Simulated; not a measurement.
Take PbSe in the rock salt structure (space group Fm-3m, No. 225; a = 6.178 Å) as the base. Axes: x, y, z lie along the cube axes.

Method: r2SCAN (plane waves to 500 eV, PAW, no spin-orbit coupling).

Base values:

| Item | Result |
|---|---|
| Shortest interatomic distance | 308.9 pm |
| Band gap | 0.67 eV |

It is then changed as follows: compressive biaxial strain of 3.51 % in the plane normal to [001], as in epitaxy on a mismatched substrate; the out-of-plane cell vector and the atoms relax.

Q: Estimate the effect on the ratio −ε⊥/ε∥.

A: The ratio −ε⊥/ε∥ is 0.21.

Q: What happens to the band gap?

A: The band gap decreases by 0.29 eV (0.67 eV → 0.38 eV).

Spin-orbit coupling, missing from the scalar runs, can matter with Pb. No phonon test of stability was made.

The program is a quantum-chemistry and plane-wave code.
